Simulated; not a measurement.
Start of a relaxation of monoclinic HfO2 strained to 4H silicon carbide (strained as in a stack):

```yaml
crystal:
  lattice:
    - [5.06464, 0.00000, 0.00000]
    - [0.00000, 5.35912, 0.00000]
    - [0.00000, -0.86734, 5.12270]
  atoms:
    - { symbol: Hf, position: [0.45712, 0.70838, 0.27574] }
    - { symbol: Hf, position: [0.54288, 0.29162, 0.72426] }
    - { symbol: Hf, position: [0.95712, 0.79162, 0.72426] }
    - { symbol: Hf, position: [0.04288, 0.20838, 0.27574] }
    - { symbol: O, position: [0.17143, 0.84851, 0.06710] }
    - { symbol: O, position: [0.82857, 0.15149, 0.93290] }
    - { symbol: O, position: [0.67143, 0.65149, 0.93290] }
    - { symbol: O, position: [0.32857, 0.34851, 0.06710] }
    - { symbol: O, position: [0.74280, 0.97666, 0.44920] }
    - { symbol: O, position: [0.25720, 0.02334, 0.55080] }
    - { symbol: O, position: [0.24280, 0.52334, 0.55080] }
    - { symbol: O, position: [0.75720, 0.47666, 0.44920] }
```

Calculation: PBE (plane waves to 420 eV, PAW). Scalar-relativistic, without spin–orbit coupling. Its k-point mesh 5×5×5, Fermi–Dirac width 0.01 eV.

Held fixed: cell quantities a, b, gamma; free forces relaxed under 0.02 eV/Å.

Problem. What does it relax into, and how much energy is released?

Solution. The energy falls by 0.023 eV, and the end has space group P2_1/c, which the start had and the run cannot lower.

```yaml
crystal:
  lattice:
    - [5.06464, 0.00000, 0.00000]
    - [0.00000, 5.35909, -0.01790]
    - [0.00000, -0.88444, 5.15389]
  atoms:
    - { symbol: Hf, position: [0.45908, 0.70759, 0.27432] }
    - { symbol: Hf, position: [0.54092, 0.29241, 0.72568] }
    - { symbol: Hf, position: [0.95908, 0.79241, 0.72568] }
    - { symbol: Hf, position: [0.04092, 0.20759, 0.27432] }
    - { symbol: O, position: [0.18619, 0.85959, 0.06056] }
    - { symbol: O, position: [0.81381, 0.14041, 0.93944] }
    - { symbol: O, position: [0.68619, 0.64041, 0.93944] }
    - { symbol: O, position: [0.31381, 0.35959, 0.06056] }
    - { symbol: O, position: [0.74559, 0.97584, 0.45117] }
    - { symbol: O, position: [0.25441, 0.02416, 0.54883] }
    - { symbol: O, position: [0.24559, 0.52416, 0.54883] }
    - { symbol: O, position: [0.75441, 0.47584, 0.45117] }
```
